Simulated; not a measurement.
Start from Pd in the fcc (Cu type) structure (space group Fm-3m, No. 225; a = 3.9455 Å; relaxed with 0.1 eV smearing). Axes: x, y, z lie along the cube axes.

The values are results of PBE, without spin-orbit coupling, not measurements.

Before the change:

* **Shortest interatomic distance**: 279.0 pm
* **Band gap**: zero

The change: a pure shear with ε_xy = ε_yx = 0.0200, atoms relaxed at fixed cell.

Q: What does the calculation give for the shortest interatomic distance, energy relative to the base, stress and band gap after the change?

A: The shortest interatomic distance shrinks by 5.6 pm (279.0 pm → 273.4 pm); the energy goes up by 5.6 meV/atom; the stress (xx, yy, zz, yz, xz, xy; compression positive) is (0.5, 0.5, -0.1, 0.0, 0.0, -3.0) GPa; the band gap remains zero.

The cells carry an imposed strain or load. Stability against distortions was not tested. The final runs are not spin-polarised.
